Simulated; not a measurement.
Take IrGe4 (space group P3_121, No. 152; a = 6.199 Å, c = 7.791 Å; a cell from a computed database, its experimental status unchecked) as the base. Axes: x lies along a and z along c of the hexagonal cell.

Calculations: plane-wave PAW DFT at the PBEsol level (unnamed code 420 eV), no spin-orbit coupling.

Before the change:

The pressure is 0.0 GPa and the shortest interatomic distance is 2.519 Å.

The change: uniaxial strain ε_zz = +2.79 %, all other strain components held at zero; the atoms relax in the strained cell.

**Question.** What happens to the pressure, energy relative to the base, largest internal atomic displacement and shortest interatomic distance?

**Answer.** The pressure (mean of the normal stresses, compression positive) goes from zero to -3.3 GPa; the energy increases by 9.3 meV/atom; the largest internal atomic displacement comes out as 0.017 Å; the shortest interatomic distance grows by 0.0213 Å to 2.541 Å.

Without a gap, meshes like the base's 7×7×5 leave anisotropic stresses uncertain by several tenths of a GPa, and small strain energies with them. Whether these cells are dynamically stable was not tested. All final runs are without spin polarisation. An odd electron count without spin: IrGe4.
